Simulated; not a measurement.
Functionals compared on Cl on the 1x1 (0001) surface of hexagonal WC (cut with top plane W), one in a 2x2 cell, started at the site 'over C at depth 1.4 Å', in the program (plane waves, PAW). The structure was relaxed with PBE; the other rows are single points on it, each with its references at the same level. Cutoff 420 eV (500 eV for r2SCAN).

Slab: 29 atoms, 8.4 Å thick at the start under the adsorbate (thin: gaps and levels are the slab's own); k 6x6x1, smearing 0.1 eV, dipole-corrected; 12 atoms held, the rest relaxed; symmetry of the start imposed; no spin, no spin-orbit, no U, no dispersion correction. At the end it is bonded to 3 W. In PBE it is, or lies within 0.03 eV of, the lowest of the starts that converged. These notes are the PBE run's. Adsorption energies are against ½ Cl2(g). A negative adsorption energy means that the adsorbate is more stable on the surface than in its reference.

```tsv
functional	adsorption energy (eV)	work function of the top face (eV)	change of the work function (eV)	rough cost of the single point
PBE	-2.83	4.02	-0.88	–
RPBE	-2.53	3.90	-0.87	roughly 2.6 core-minutes
r2SCAN	(withheld)	(withheld)	(withheld)	about 5 core-minutes (a rough figure)
```

Q: Complete the blanks.

A: 
- r2SCAN, adsorption energy (eV): -3.20
- r2SCAN, work function of the top face (eV): 4.08
- r2SCAN, change of the work function (eV): -0.99

The program is a code for electronic structure.
